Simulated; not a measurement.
Take a 12-atom supercell of W in the bcc (W type) structure (space group Im-3m, No. 229; a = 3.1835 Å) at its relaxed geometry as the base.

Level of theory: PBE, spin-orbit coupling left out.

For the base:

```
Item       Result
--------  -------
Pressure  0.1 GPa
```

The change: one W atom is added in an open site, starting 1.61 Å from the nearest host atom, atoms relaxed at fixed cell, starting from a slightly rattled geometry.

Problem. What does the calculation give for the largest displacement of a host atom from its site in the perfect cell after the change?

Solution. The largest displacement of a host atom from its site in the perfect cell comes out as 1.18 Å.

Problem. What happens to the final site of the added atom?

Solution. The final site of the added atom amounts to 14 W at 2.34–3.59 Å.

Problem. What does the calculation give for the pressure after the change?

Solution. The pressure goes up by 42.4 GPa, from 0.1 GPa to 42.5 GPa.

In so small a cell the defect repeats every few ångströms: this is an ordered compound, not a dilute defect. The final runs are not spin-polarised. The defect cell is not spin-polarised.
